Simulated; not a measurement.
Migration of interstitial Cu, charge +1, in different hosts. Calculation: PBE, PAW (plane waves to 420 eV).

Barriers are those of the lowest checked hop between equivalent sites, from the lowest site run (climbing-image NEB, static, fixed cells, no finite-size terms; on the finer meshes named, energies are single points at the band's geometries). One hop need not carry long-range diffusion, and untried routes could be lower. Saddle orders were checked for a part of the study's bands only and are not shown. Charge states are imposed.

```
Host                         Route  Hop (Å)                                                                       Neighbours at the saddle  Barrier (eV)                             Cell
---------------  -----------------  -------  ---------------------------------------------------------------------------------------------  ------------  -------------------------------
bixbyite In2O3   Cu moves farthest     1.89  In at 2.46, In at 2.60, In at 2.62; O at 2.07, O at 2.09, 2 O at 2.34, O at 2.65, O at 2.69 Å          0.26          80 sites, 2×2×2 shifted
rutile SnO2      Cu moves farthest     3.42                                                         2 O at 1.82, 2 O at 2.33; Sn at 2.32 Å          1.47          72 sites, 2×2×2 shifted
wurtzite GaN     Cu moves farthest     2.63                        3 Ga at 2.15; 2 N at 2.07, N at 2.08, N at 2.60, N at 2.61, N at 2.62 Å          1.15  72 sites, 2×2×2 shifted along c
zinc-blende InP  Cu moves farthest     3.04                    In at 2.60, In at 2.62, 2 In at 2.92; P at 2.38, 2 P at 2.98, 2 P at 3.01 Å          0.70          64 sites, 2×2×2 shifted
diamond          Cu moves farthest     1.55                                                                                  6 C at 1.73 Å           [?]          64 sites, 3×3×3 shifted
```

Q: What belongs in the gaps?

A: 
- diamond, Barrier (eV): 0.46
